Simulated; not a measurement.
Carrier doping in YN

Consider YN in the rock salt structure (space group Fm-3m, No. 225; a = 4.906 Å).

Carriers are added at fixed cell with a uniform background; the Fermi–Dirac width is that of 300 K.

Computed with PBE/PAW, no SOC.

Notes on the quantities. Fermi level from band edge: Fermi level relative to the doped band's edge (positive inside the band; to 0.05 eV).

```json
[
 {"case": "undoped", "Fermi level from band edge": "–", "gap between the host's bands": "0.21 eV"},
 {"case": "electrons 7.0×10^20 cm⁻³", "Fermi level from band edge": "+0.40 eV", "gap between the host's bands": "0.21 eV"},
 {"case": "electrons 3.0×10^21 cm⁻³", "Fermi level from band edge": "+0.90 eV", "gap between the host's bands": "0.20 eV"},
 {"case": "electrons 7.0×10^21 cm⁻³", "Fermi level from band edge": "+1.40 eV", "gap between the host's bands": "0.17 eV"},
 {"case": "electrons 2.0×10^22 cm⁻³", "Fermi level from band edge": "+2.40 eV", "gap between the host's bands": "0.11 eV"},
 {"case": "holes 7.0×10^20 cm⁻³", "Fermi level from band edge": "+0.20 eV", "gap between the host's bands": "(withheld)"},
 {"case": "holes 3.0×10^21 cm⁻³", "Fermi level from band edge": "+0.45 eV", "gap between the host's bands": "0.32 eV"},
 {"case": "holes 7.0×10^21 cm⁻³", "Fermi level from band edge": "+0.55 eV", "gap between the host's bands": "(withheld)"},
 {"case": "holes 2.0×10^22 cm⁻³", "Fermi level from band edge": "+0.75 eV", "gap between the host's bands": "(withheld)"}
]
```

**Question.** Complete the table.

**Answer.** 
- holes 7.0×10^20 cm⁻³, gap between the host's bands: 0.24 eV
- holes 7.0×10^21 cm⁻³, gap between the host's bands: 0.47 eV
- holes 2.0×10^22 cm⁻³, gap between the host's bands: 0.96 eV

Charged cell with a jellium background: band edges are those of the host's band count, energies are not comparable with the neutral cell, and many-body gap narrowing is missing. All runs are without spin polarisation, so magnetism of the holes in the N 2p bands was not tested, nor was stability against distortions. The base started in P3_121 and relaxed to Fm-3m at this level. The zero or small gap of YN can change with the level of theory.
